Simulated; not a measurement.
GaAs under load (space group F-43m), the program with r2SCAN with spin-orbit coupling, rigid bands. Condition of this run: hydrostatic pressure of 4.8 GPa (compression positive) (the target of the relaxation). Band gap 1.38 eV, N_c = 2.03e18 cm⁻³ and N_v = 1.12e19 cm⁻³ at 300 K, conductivity masses of 0.140 mₑ (electrons) and 0.371 mₑ (holes). Take k_BT = 0.02585 eV.

Problem. What built-in voltage has an abrupt junction with N_A = 1e17 and N_D = 1e17 cm⁻³, all dopants ionised?

Solution. V_bi = E_g/e − (k_BT/e) ln(N_c N_v/(N_A N_D)) = 1.38 − 0.02585 × 7.73 = 1.18 V, for the computed gap.

Problem. Find the intrinsic carrier density and the intrinsic Fermi level.

Solution. n_i = √(N_c N_v) exp(−E_g/2k_BT) = 4.77e18 × exp(−26.69) = 1.2e7 cm⁻³. The level lies (k_BT/2) ln(N_v/N_c) = 22 meV from mid-gap (positive towards the conduction band). Each 0.1 eV added to the gap lowers n_i by a factor of 6.9.

Rigid bands with the computed gap; masses take one relaxation time for all states. Geometry: cell and atoms relaxed with PBEsol.
